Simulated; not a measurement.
A bare Ir wire along [110], 7 atoms a period, stretched and compressed along its axis from its relaxed period of 2.639 Å, atoms relaxed at each length.

All values below come from PBE (plane waves to 420 eV, PAW). Mesh 1×1×22. No spin polarisation, so a magnetic state wasn't tested. Periodic along z alone, with about 11 Å of vacuum beside it. An idealised model, cut from the bulk lattice. Symmetry and one short period hold its shape; lower forms weren't sought. Values not marked SOC lack spin–orbit coupling. Buckling under compression is shut out by symmetry and the short period. Energies are free energies at a Fermi–Dirac width of 0.05 eV, from the unstrained cell.

```
strain (%)  energy (meV a period)  axial force (nN)
----------  ---------------------  ----------------
-3.0                         +161             -6.81
-1.5                          +39             -3.18
0.0                             0             -0.02
+1.5                          +35             +2.85
+3.0                         +138             +5.37
+6.0                         +503             +9.14
```

The slope of the force at zero strain is 200 nN.
